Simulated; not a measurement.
Base system: HfO2 in the fluorite structure (space group Fm-3m, No. 225).

```
HfO2
1.0
    0.00000     2.52190     2.52190
    2.52190     0.00000     2.52190
    2.52190     2.52190     0.00000
Hf O
1 2
Cartesian
  0.00000   0.00000   0.00000
  1.26095   1.26095   1.26095
  3.78285   3.78285   3.78285
```

The other end (x = 1) is ZrO2 in the fluorite structure (space group Fm-3m, No. 225): 10.82 Å³/atom, gap 3.33 eV; this end may not be an ambient phase.

The values are results of plane-wave PAW DFT at the PBEsol level (unnamed code 420 eV), no spin-orbit coupling, not measurements.

For the base:

The volume per atom comes out as 10.69 Å³.

Modification: Zr replaces 25.0 % of the Hf, ordered in a cell of 12 atoms (starting symmetry Pm-3m) and fully relaxed.

Starting cell:

```
Hf3ZrO8
1.0
   -5.04889     0.00000     0.00000
    0.00000    -5.04889     0.00000
    0.00000     0.00000     5.04889
Zr Hf O
1 3 8
Direct
  0.00000   0.00000   0.00000
  0.50000   0.00000   0.50000
  0.00000   0.50000   0.50000
  0.50000   0.50000   0.00000
  0.75000   0.75000   0.25000
  0.25000   0.75000   0.75000
  0.75000   0.25000   0.75000
  0.25000   0.25000   0.25000
  0.25000   0.25000   0.75000
  0.75000   0.25000   0.25000
  0.25000   0.75000   0.25000
  0.75000   0.75000   0.75000
```

**Question.** What does the calculation give for the gap character after the change?

**Answer.** The gap is direct at Γ in this 12-atom cell's own zone. That zone is folded: the X points of the primitive fluorite cell fall on Γ, so an indirect gap between X and Γ would also look direct here, and the label doesn't show that Zr makes the gap direct; the volume per atom increases by 0.032 Å³ to 10.73 Å³.

Each cell is one ordered arrangement of few atoms, which overstates ordering effects compared with a random alloy. With Hf present, leaving out spin-orbit coupling can change the band edges. Stability against distortions was not tested. This is not the structure that HfO2 has at room temperature and ambient pressure. This is not the structure that ZrO2 has at room temperature and ambient pressure. k-point labels follow each cell's own Brillouin zone.
